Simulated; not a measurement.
Unnamed-code run on Co (P6_3/mmc, 2 atoms in the cell): self-consistent single point.

Method: PBE, PAW files (plane waves; the unnamed code).

The change in words: lattice scaled by 0.98. Reference geometry:
```yaml
crystal:
  lattice:
    - [2.45049, 0.00000, 0.00000]
    - [-1.22525, 2.12219, 0.00000]
    - [0.00000, 0.00000, 3.98616]
  atoms:
    - { symbol: Co, position: [0.33333, 0.66667, 0.25000], spin: 3.0 }
    - { symbol: Co, position: [0.66667, 0.33333, 0.75000], spin: 3.0 }
```
(The spins are starting values, not results.)

Reference input (self-consistent single point, DFT, PBE, plane waves, PAW files): kpoints.mp_grid.grid = 12 12 7; hamiltonian.xc = pbe; hamiltonian.pseudopotentials = {kind: paw} (an earlier, softer set of the program's PAW files); magnetization.spin_polarized = true; scf.occupations.method = gaussian; scf.occupations.width = 0.05 eV. This run's input differs from it in these lines:

```diff
@@ -2,5 +2,5 @@
   lattice:
-    - [2.450494, 0.000000, 0.000000]
-    - [-1.225247, 2.122190, 0.000000]
-    - [0.000000, 0.000000, 3.986156]
+    - [2.401484, 0.000000, 0.000000]
+    - [-1.200742, 2.079746, 0.000000]
+    - [0.000000, 0.000000, 3.906433]
   atoms:
```

The program printed (abridged):

```
SCF iter   1: F=—  HF=-10251.680361 eV  |F-HF|=—  |Δ(HF+E_count)|=         —  Δρ=2.07e-1 (↑2.07e-1 ↓9.20e-2)  dr2=2.49e0  dr2_m=3.71e0  M=3.398 μB ∫|m|=3.532 μB  β_m=0.30  ethr=3.10e-3  ⟨swp⟩=5.1  Hψ=14671  notcnv=0
Mixer restart at iter 1: flushing history
all-band conjugate gradients solve this SCF's bands
preconditioner: auto → none
   [... lines left out ...]
SCF iter  10: F=—  HF=-10252.132685 eV  |F-HF|=—  |Δ(HF+E_count)|=   8.52e-8  Δρ=5.10e-6 (↑5.10e-6 ↓3.28e-6)  dr2=7.49e-9  dr2_m=3.76e-10  M=2.981 μB ∫|m|=3.252 μB  β_m=0.91  ethr=2.46e-9  ⟨swp⟩=2.2  Hψ=5377  notcnv=0  defer=309
SCF iter  11: F=-10252.132685 eV  HF=-10252.132685 eV  |F-HF|=4.00e-11  |Δ(HF+E_count)|=   5.69e-9  Δρ=8.60e-7 (↑8.60e-7 ↓3.78e-7)  dr2=3.56e-11  dr2_m=6.42e-11  M=2.981 μB ∫|m|=3.252 μB  ethr=2.20e-11  ⟨swp⟩=7.3  Hψ=18523  notcnv=0
SCF 1 converged in 11 iterations: F = -10252.132685 eV  dr2 = 3.56e-11
Magnetization: 2.9806 μB (18.4903 up, 15.5097 down)
Absolute magnetization: 3.2571 μB (∫|ρ↑−ρ↓|, with the PAW one-centre terms)
Spin contamination: 0.0414 ħ² per cell (⟨S²⟩ above its minimum at these occupations)
Per-site moments (μB) at R_I (Å): [(1.5534300507025092, 0.9880584602080119), (1.553430050702509, 0.9880584602080119)]
Free energy (F): -10252.132685 eV
Internal energy: -10252.131093 eV  (E = F + TS)
E sigma→0 (E₀):  -10252.131889 eV
Entropy (-TS):   -0.001592 eV (-0.796 meV/atom)
Fermi energy:    21.212788 eV
--- Forces (eV/Å), atoms counted from 1 ---
  atom   1  Co    -0.00000000     0.00000000     0.00000000
  atom   2  Co    -0.00000000    -0.00000000     0.00000000
--- Stress (GPa, compression-positive) ---
       29.740232       0.000000       0.000000
        0.000000      29.740232       0.000000
        0.000000       0.000000      26.301915
  P = ⅓ Tr σ = 28.5941 GPa (285.941 kbar)
  The stress holds the Pulay correction. Without it, at fixed plane waves, as pw.x and ABINIT print it: P = 28.3091 GPa
```

The run converged in 11 iterations. Against the reference run the free energy rises by 72.8 meV/atom, the pressure goes from 11.10 to 28.59 GPa and the size of the net moment goes from 1.58 to 1.49 μB/atom.

The starting cell comes from a database of computed structures (which also holds hypothetical and non-ambient phases and stackings), without a prior relaxation at this level. Its lattice was rescaled by a random factor within 2.5 % of one. For this run, on top of that: lattice scaled by 0.98. The magnetic order is the one reached from the typed start; others were not searched systematically. With a pressure of about 29 GPa the cell is away from its equilibrium volume at this level. The unnamed code's pressure includes its estimate of the finite-basis (Pulay) stress.

Keys are those of the unnamed code.
